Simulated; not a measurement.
For Hg (R-3m, No. 166, 1 atom in the primitive cell; a and c are those of the hexagonal cell of 3 atoms), PBE-D4 (PAW) gives:

lattice constant a: 3.643 Å
lattice parameter c: 6.612 Å
cohesive energy: 0.57 eV/atom

Problem. What does r²SCAN (plane waves, PAW) give for the same quantities?

Solution. 
- lattice constant a: 3.945 Å (goes up by 8.3 %)
- lattice parameter c: 6.000 Å (falls by 9.3 %)
- cohesive energy: 0.46 eV/atom (decreases by 0.11 eV/atom)

Changes are worked out from the printed values.

Unless a cell is named, each level is at its own relaxed cell (PBE-D4 25.31, r²SCAN 26.97 Å³/atom).

Levels without +SOC leave out spin–orbit coupling, which shifts energies and cells of such heavy elements.

Caveats: the relaxation could not lower the start's symmetry, so the cell can be a saddle point above a distorted one (PBE-D4, r²SCAN). The program's density-functional and Hartree–Fock values are scalar-relativistic unless marked +SOC, with PAW data made under PBE.
